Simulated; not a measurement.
## Step by step: formation energy of Cu3Au (Cu3Au type, Pm-3m) from the elements

We look at the formation energy of Cu3Au (Cu3Au type, Pm-3m) from the elements. Reaction: Au (fcc) + 3 Cu (fcc) → Cu3Au (Cu3Au type). A negative value means that the right-hand side lies lower. The value is per atom of the solid.

Cu3Au (Cu3Au type, Pm-3m), 4 atoms in the cell; spin state with PBE: run without spin. Conventional cell: a = b = c = 3.7799 Å, α = β = γ = 90.00°.

Method: PAW, neutral cells at 0 K with nuclei at rest, on structures from PBE. The program runs with its PAW set soft_1. Other levels take these structures. The lattices are those relaxed with PBE, so at other levels the solids can be strained, which adds to the spread. A dispersion term (D3(BJ), or D4 for r2SCAN) was computed beside these levels and is taken off wherever the name lacks it. Spin-orbit coupling is left out.

Total energies of the cells in eV, at zero smearing width. They compare only within one column; the weights balance every element.

| cell | atoms | weight | r2SCAN | RPBE |
|---|---|---|---|---|
| Cu3Au (Cu3Au type) | 4 | +1 | -33059.03440 | -33056.71862 |
| Au (fcc) | 1 | −1 | -13165.13478 | -13165.42766 |
| Cu (fcc) | 1 | −3 | -6631.24374 | -6630.37343 |

r2SCAN: (-33059.03440) − (-13165.13478) − 3 × (-6631.24374) = -0.168 eV; dividing by 4 atoms gives -0.04 eV/atom.

RPBE: (-33056.71862) − (-13165.42766) − 3 × (-6630.37343) = -0.171 eV; dividing by 4 atoms gives -0.04 eV/atom.

What follows from the r2SCAN value: A formula unit of Cu3Au has 4 atoms, so it forms with -0.0421 × 4 = -0.168 eV, or -16.2 kJ/mol at 96.485 kJ/mol per eV.
